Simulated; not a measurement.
InP under load (space group R3m), PBE with spin-orbit coupling, rigid bands. Condition of this run: biaxial stress in (111) of 1 GPa (compression positive) (the target of the relaxation). Band gap 0.67 eV, N_c = 4.09e17 cm⁻³ and N_v = 1.38e19 cm⁻³ at 300 K, direction-averaged conductivity masses of 0.0679 mₑ (electrons) and 0.515 mₑ (holes). Take k_BT = 0.02585 eV.

Task: What thermal injection velocity √(2k_BT/πm) limits a ballistic channel?

Result: 2.06e7 cm/s for electrons and 7.50e6 cm/s for holes, a ratio of √(m_h/m_e) = 2.75, for dilute carriers and direction-averaged masses. Under this stress the holes are markedly heavier along [111] than in the (111) plane, so their velocity depends on the channel's direction.

Task: Find the intrinsic carrier density and the intrinsic Fermi level.

Result: n_i = √(N_c N_v) exp(−E_g/2k_BT) = 2.38e18 × exp(−12.96) = 5.6e12 cm⁻³. The level lies (k_BT/2) ln(N_v/N_c) = 45 meV from mid-gap (positive towards the conduction band). Each 0.1 eV added to the gap lowers n_i by a factor of 6.9.

Rigid bands with the computed gap; masses take one relaxation time for all states. Geometry: cell and atoms relaxed with PBEsol.
